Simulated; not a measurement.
We look at the energy of the reaction as written. Reaction: 4 cell B + H2 (gas) → cell A. Negative: the products are lower in energy.

Cell A: a slab of Al (fcc, Fm-3m) cut along (111), 30 atoms, hexagonal cell of 5.71 Å (28.3 Å²), symmetry P-3m1 within 0.02 Å, 15.8 Å thick under 15 Å of vacuum, in-plane vectors held at the crystal's; planes from bottom to top: H | Al4 × 7 | H; added, foreign or displaced atoms, above the top plane and below the bottom plane: two times H bound to 3 Al at 1.93 Å; spin state with PBE: run without spin, k-point mesh 9×9×1.
```xyz
30
Lattice="5.7142 0.0000 0.0000 2.8571 4.9487 0.0000 0.0000 0.0000 31.0948" Properties=species:S:1:pos:R:3 pbc="T T T"
Al     0.0411     0.0237     8.5520
Al     1.4286     0.8248    10.9381
Al     5.7057     1.6545    13.2140
Al     0.0000     0.0000    15.5474
Al     1.4286     0.8248    17.8975
Al     5.7202     1.6461    20.2304
Al    -0.0411    -0.0237    22.5427
Al     1.4286     2.4269     8.5520
Al     2.8511     3.3026    10.8643
Al     7.1428     4.1239    13.1972
Al     1.4286     2.4743    15.5474
Al     2.8657     3.2942    17.8807
Al     7.1428     4.1239    20.1567
Al     1.4286     2.5218    22.5427
Al     2.8160     0.0237     8.5520
Al     4.2857     0.8179    10.8643
Al     2.8657     1.6545    13.2140
Al     2.8571     0.0000    15.5474
Al     4.2857     0.8347    17.8807
Al     2.8511     1.6461    20.2304
Al     2.8982    -0.0237    22.5427
Al     4.2857     2.4743     8.5541
Al     5.7202     3.3026    10.8643
Al     4.2857     4.1140    13.2140
Al     4.2857     2.4743    15.5474
Al     5.7057     3.2942    17.8807
Al     4.2857     4.1308    20.2304
Al     4.2857     2.4743    22.5407
H      1.4286     0.8248    23.4517
H      7.1428     4.1239     7.6430
```

Cell B: a slab of Al (fcc, Fm-3m) cut along (111), 7 atoms, hexagonal cell of 2.86 Å (7.1 Å²), symmetry P-3m1 within 0.02 Å, 14.0 Å thick under 16 Å of vacuum, in-plane vectors held at the crystal's; planes from bottom to top: Al × 7; all atoms within 0.5 Å of the crystal's sites, in a cell too small to show a reconstruction; spin state with PBE: run without spin, k-point mesh 18×18×1.
```xyz
7
Lattice="2.8571 0.0000 0.0000 1.4286 2.4743 0.0000 0.0000 0.0000 29.9969" Properties=species:S:1:pos:R:3 pbc="T T T"
Al     0.0000     0.0000     7.9984
Al     1.4286     0.8248    10.3487
Al     2.8571     1.6496    12.6623
Al     0.0000     0.0000    14.9985
Al     1.4286     0.8248    17.3347
Al     2.8571     1.6496    19.6483
Al     0.0000     0.0000    21.9985
```

Reference: an isolated H2 molecule (singlet) in a box of 11 × 11 × 13 Å.

All numbers come from an electronic-structure code, plane waves with PAW, its PAW set soft_1, cutoff 420 eV, 500 eV for r2SCAN. The structures are at rest with PBE, within the held lattices; other levels are single points on them. Neutral cells; Fermi-Dirac smearing of at most 0.10 eV in the solids, energies taken to zero width. The lattices are those relaxed with PBE, so at other levels the solids can be strained, which adds to the spread. Larger cells are relaxed from a start prepared with the learned potential CHGNet till forces fall under 0.03 eV/Å, which some starts already meet. A dispersion term (D3(BJ), or D4 for r2SCAN) was computed beside these levels and is taken off wherever the name lacks it. Space groups of crystals are read within 0.01 Å. No zero-point or thermal terms. The structures are the rest points that the relaxations reached, not proven lowest. Values are for these cell sizes. Cell A has symmetry P-3m1 within 0.02 Å and got no random move, so less symmetric positions, which may lie lower, weren't tried.

**Question.** Predict the value from PBE.

**Answer.** 0.48 eV, for 4 cell B + H2 (gas) → cell A.

**Question.** What do the other levels give, and how wide is the spread?

**Answer.** 
```tsv
Functional	value (eV)	less PBE
r2SCAN	0.46	-0.02
```

The levels shown span only 0.02 eV, too little to tell them apart.
